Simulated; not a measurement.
Effect of tensor shear ε_xy = −0.85 % on VO2

Start from VO₂ in the rutile structure (space group P4_2/mnm, No. 136; a = 4.540 Å, c = 2.830 Å; ferromagnetic). Axes: x, y, z lie along a, b, c of the conventional cell.

Now apply this change: a pure shear with ε_xy = ε_yx = -0.0085, atoms relaxed at fixed cell.

Method: r2SCAN, no SOC. Γ-centred 10×10×16 mesh, Fermi–Dirac width 0.05 eV.

The volume per atom remains 9.72 Å³ and the space group changes from P4_2/mnm (No. 136) to Cmmm (No. 65). The energy increases by 2.2 meV/atom and the pressure (mean of the normal stresses, compression positive) stays essentially unchanged (0.0 GPa against 0.1 GPa). The band gap stays zero and the magnetic state is still ferromagnetic. The stress (xx, yy, zz, yz, xz, xy; compression positive) is (0.1, 0.1, 0.1, 0.0, 0.0, 4.2) GPa (rough).

The magnetic state is the one reached from the starting moments; the real material's order can differ, and small cells can't hold many antiferromagnetic ones. Without a gap, meshes like the base's 10×10×16 leave anisotropic stresses uncertain by several tenths of a GPa, and small strain energies with them. The cells carry an imposed strain or load. No phonon test of stability was made. No Hubbard U is applied, and correlation can decide whether such a compound is a metal.
